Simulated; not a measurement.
Base system: BN in the zinc blende structure (space group F-43m, No. 216; a = 3.605 Å).

One thing is altered: every N is replaced by Bi; the structure is relaxed again.

Levels (PAW, earlier PAW set): PBEsol (420 eV, no spin-orbit coupling); r2SCAN (500 eV, no SOC); HSE06 (420 eV, no spin-orbit coupling); PBEsol+SOC (420 eV, spin-orbit coupling included); HSE06+SOC (420 eV, with spin-orbit coupling).

One geometry, relaxed with PBEsol, under each level:

Notes on the quantities. hole mass: degenerate bands, along [100].

The valence-band top lists the three highest levels at Γ (Kramers pairs under SOC), from the VBM.

```tsv
level	band gap	lowest conduction level above the VBM at special points	valence-band top at Γ	electron mass	hole mass	pressure
PBEsol	0.43 eV	Γ 0.43 eV; L 0.45 eV; X 0.80 eV; U 1.24 eV	0.00, 0.00, 0.00 eV	0.033 mₑ (at Γ)	0.032, 0.22, 0.22 mₑ (at Γ)	0.0 kbar
r2SCAN	0.52 eV	Γ 0.52 eV; L 0.59 eV; X 1.00 eV; U 1.48 eV	–	0.035 mₑ (at Γ)	0.033, 0.21, 0.21 mₑ (at Γ)	16.1 kbar
HSE06	1.00 eV	Γ 1.03 eV; L 1.00 eV; X 1.30 eV	–	–	–	–
PBEsol+SOC	0.24 eV	Γ 0.24 eV; L 0.27 eV; X 0.61 eV; U 1.03 eV	0.00, 0.00, -1.35 eV	–	–	-1.1 kbar
HSE06+SOC	[?]	[?]	[?]	–	–	–
```

Q: Give the withheld HSE06+SOC results.

A: 
- HSE06+SOC, band gap: 0.75 eV
- HSE06+SOC, lowest conduction level above the VBM at special points: Γ 0.77 eV; L 0.75 eV; X 1.06 eV
- HSE06+SOC, valence-band top at Γ: 0.00, 0.00, -1.53 eV

Single points use the geometry relaxed with PBEsol. Their cutoffs differ, which shifts pressures a little. Differences between runs with and without spin-orbit coupling are approximate. Spin-orbit coupling, missing from the scalar runs, can matter with Bi. Effective masses come from finite differences of ±0.01 Å⁻¹. Stability against distortions was not tested. As relaxed here, BiB is a hypothetical phase, not in the database extracts checked. The zero or small gap of BiB can change with the level of theory.
